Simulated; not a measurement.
Hg–S bond length (Å) in related cells

A. HgS (P3₂21)
B. HgS (zinc blende, F-43m)

Plane-wave PAW calculations with the program, its PAW set soft_1. Each column's cells are at rest at that level. Cells are local rest points, mostly with their start's symmetry. Atoms count as bonded under 1.18 times the sum of their covalent radii (1.35 for H and a metal); two metal atoms count in their first shell alone, and not where both have two or more other neighbours (but for close pairs of Ga, In, Hg or Tl). Mean, with the range where bonds differ.

| cell | PBE+D3(BJ) |
|---|---|
| A | 2.399 |
| B | 2.560 |

With PBE+D3(BJ) the value of B exceeds that of A by 0.161 Å.
